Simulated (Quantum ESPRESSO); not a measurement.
**Quantum ESPRESSO run on Li3N (P6/mmm, 4 atoms in the cell): self-consistent single point**

Level of theory: PBE, SSSP 1.1.2 efficiency (PBE) pseudopotentials (plane waves; Quantum ESPRESSO 7.5).

This input was run:

```fortran
&CONTROL
  calculation = 'scf'
  prefix = 'pwscf'
  outdir = './work'
  pseudo_dir = './'
  verbosity = 'high'
  tprnfor = .true.
  tstress = .true.
/
&SYSTEM
  ibrav = 4
  A = 3.689144334
  C = 3.939442000
  nat = 4
  ntyp = 2
  ecutwfc = 45
  ecutrho = 360
  occupations = 'smearing'
  smearing = 'gauss'
  degauss = 0.000734986
/
&ELECTRONS
  conv_thr = 1e-10
/
ATOMIC_SPECIES
Li     6.9400  li_pbe_v1.4.uspp.F.UPF
N     14.0070  N.pbe-n-radius_5.UPF
ATOMIC_POSITIONS {crystal}
Li    0.000000000    0.000000000    0.500000000
Li    0.333333333    0.666666667    0.000000000
Li    0.666666667    0.333333333    0.000000000
N     0.000000000    0.000000000    0.000000000
K_POINTS {automatic}
8 8 7  0 0 0
```

Output (repeated stretches shortened):

```
     G-vector sticks info
     --------------------
     sticks:   dense  smooth     PW     G-vecs:    dense   smooth      PW
     Sum        1201     595    187                36105    12781    2123

     bravais-lattice index     =            4
     lattice parameter (alat)  =       6.9715  a.u.
     unit-cell volume          =     313.3381 (a.u.)^3
     number of atoms/cell      =            4
     number of atomic types    =            2
     number of electrons       =        14.00
     number of Kohn-Sham states=           11
     kinetic-energy cutoff     =      45.0000  Ry
     charge density cutoff     =     360.0000  Ry
     scf convergence threshold =      1.0E-10
     mixing beta               =       0.7000
     number of iterations used =            8  plain     mixing
     Exchange-correlation= PBE
                           (   1   4   3   4   0   0   0)

     crystal axes: (cart. coord. in units of alat)
               a(1) = (   1.000000   0.000000   0.000000 )
               a(2) = (  -0.500000   0.866025   0.000000 )
               a(3) = (   0.000000   0.000000   1.067847 )

     reciprocal axes: (cart. coord. in units 2 pi/alat)
               b(1) = (  1.000000  0.577350 -0.000000 )
               b(2) = (  0.000000  1.154701  0.000000 )
               b(3) = (  0.000000 -0.000000  0.936464 )

     ./li_pbe_v1.4.uspp.F.UPF
     Pseudo is Ultrasoft, Zval =  3.0
     Using radial grid of  751 points,  5 beta functions with:
     Q(r) pseudized with 10 coefficients,  rinner =    1.150   1.150   1.150

     ./N.pbe-n-radius_5.UPF
     Pseudo is Ultrasoft + core correction, Zval =  5.0
     Using radial grid of 1085 points,  4 beta functions with:
     Q(r) pseudized with 0 coefficients

     atomic species   valence    mass     pseudopotential
     Li                3.00     6.94000     Li( 1.00)
     N                 5.00    14.00700     N ( 1.00)

     24 Sym. Ops., with inversion, found

     point group D_6h(6/mmm)
     there are 12 classes
   Cartesian axes

     site n.     atom                  positions (alat units)
         1        Li     tau(   1) = (   0.0000000   0.0000000   0.5339235  )
         2        Li     tau(   2) = (  -0.0000000   0.5773503   0.0000000  )
         3        Li     tau(   3) = (   0.5000000   0.2886751   0.0000000  )
         4        N      tau(   4) = (   0.0000000   0.0000000   0.0000000  )

   Crystallographic axes

     site n.     atom                  positions (cryst. coord.)
         1        Li     tau(   1) = (  0.0000000  0.0000000  0.5000000  )
         2        Li     tau(   2) = (  0.3333333  0.6666667  0.0000000  )
         3        Li     tau(   3) = (  0.6666667  0.3333333  0.0000000  )
         4        N      tau(   4) = (  0.0000000  0.0000000  0.0000000  )

     number of k points=    40  Gaussian smearing, width (Ry)=  0.0007
                       cart. coord. in units 2pi/alat
        k(    1) = (   0.0000000   0.0000000   0.0000000), wk =   0.0044643
        k(    2) = (   0.0000000   0.0000000   0.1337805), wk =   0.0089286
        k(    3) = (   0.0000000   0.0000000   0.2675611), wk =   0.0089286
   [... 37 lines left out ...]

     Dense  grid:    36105 G-vectors     FFT dimensions: (  45,  45,  45)

     Smooth grid:    12781 G-vectors     FFT dimensions: (  30,  30,  32)

     Initial potential from superposition of free atoms

     starting charge      12.6478, renormalised to      14.0000

     Self-consistent Calculation

     iteration #  1     ecut=    45.00 Ry     beta= 0.70
     Davidson diagonalization with overlap

---- Real-time Memory Report at c_bands before calling an iterative solver
            81 MiB given to the printing process from OS
            45 MiB allocation reported by mallinfo(arena+hblkhd)
------------------
     ethr =  1.00E-02,  avg # of iterations =  2.4

     total energy              =     -63.63955476 Ry
     estimated scf accuracy    <       0.29733715 Ry

     iteration #  2     ecut=    45.00 Ry     beta= 0.70
     Davidson diagonalization with overlap

---- Real-time Memory Report at c_bands before calling an iterative solver
            97 MiB given to the printing process from OS
            64 MiB allocation reported by mallinfo(arena+hblkhd)
------------------
     ethr =  2.12E-03,  avg # of iterations =  2.3

     total energy              =     -63.63168887 Ry
     estimated scf accuracy    <       0.38501174 Ry

     iteration #  3     ecut=    45.00 Ry     beta= 0.70
     Davidson diagonalization with overlap

---- Real-time Memory Report at c_bands before calling an iterative solver
            98 MiB given to the printing process from OS
            65 MiB allocation reported by mallinfo(arena+hblkhd)
------------------
     ethr =  2.12E-03,  avg # of iterations =  2.0

     total energy              =     -63.71567419 Ry
     estimated scf accuracy    <       0.02128399 Ry

   [... 6 blocks of this kind left out ...]

     iteration # 10     ecut=    45.00 Ry     beta= 0.70
     Davidson diagonalization with overlap

---- Real-time Memory Report at c_bands before calling an iterative solver
           100 MiB given to the printing process from OS
            68 MiB allocation reported by mallinfo(arena+hblkhd)
------------------
     ethr =  2.61E-10,  avg # of iterations =  1.9

     total energy              =     -63.71890575 Ry
     estimated scf accuracy    <          1.6E-09 Ry

     iteration # 11     ecut=    45.00 Ry     beta= 0.70
     Davidson diagonalization with overlap

---- Real-time Memory Report at c_bands before calling an iterative solver
           101 MiB given to the printing process from OS
            68 MiB allocation reported by mallinfo(arena+hblkhd)
------------------
     ethr =  1.18E-11,  avg # of iterations =  4.0

     End of self-consistent calculation

          k = 0.0000 0.0000 0.0000 (  1593 PWs)   bands (ev):

   -42.5346 -42.2301 -42.1243  -9.3698   0.5715   1.8681   1.8681   2.9837
     9.2140   9.2140  10.0470

     occupation numbers
     1.0000   1.0000   1.0000   1.0000   1.0000   1.0000   1.0000   0.0000
     0.0000   0.0000   0.0000

          k = 0.0000 0.0000 0.1338 (  1588 PWs)   bands (ev):

   -42.5341 -42.2301 -42.1245  -9.3785   0.2472   1.9025   1.9025   3.5437
     9.3318   9.3318   9.7657

     occupation numbers
     1.0000   1.0000   1.0000   1.0000   1.0000   1.0000   1.0000   0.0000
     0.0000   0.0000   0.0000

   [... 38 blocks of this kind left out ...]

     the Fermi energy is     2.7507 ev

!    total energy              =     -63.71890575 Ry
     estimated scf accuracy    <          6.7E-11 Ry
     smearing contrib. (-TS)   =      -0.00000000 Ry
     internal energy E=F+TS    =     -63.71890575 Ry

     The total energy is F=E-TS. E is the sum of the following terms:
     one-electron contribution =     -35.86000494 Ry
     hartree contribution      =      18.10830621 Ry
     xc contribution           =     -15.77515765 Ry
     ewald contribution        =     -30.19204936 Ry

     convergence has been achieved in  11 iterations

     Forces acting on atoms (cartesian axes, Ry/au):

     atom    1 type  1   force =     0.00000000    0.00000000    0.00000000
   [... zero for the other atoms too ...]

     Total force =     0.000000     Total SCF correction =     0.000000

          total   stress  (Ry/bohr**3)                   (kbar)     P=      -23.89
  -0.00015262   0.00000000   0.00000000          -22.45        0.00        0.00
   0.00000000  -0.00015262   0.00000000            0.00      -22.45        0.00
   0.00000000   0.00000000  -0.00018206            0.00        0.00      -26.78

   JOB DONE.
```

The run converged in 11 iterations.

The starting cell comes from a database of computed structures (which also holds hypothetical and non-ambient phases and stackings), without a prior relaxation at this level. Its lattice was rescaled by a random factor within 2.5 % of one.
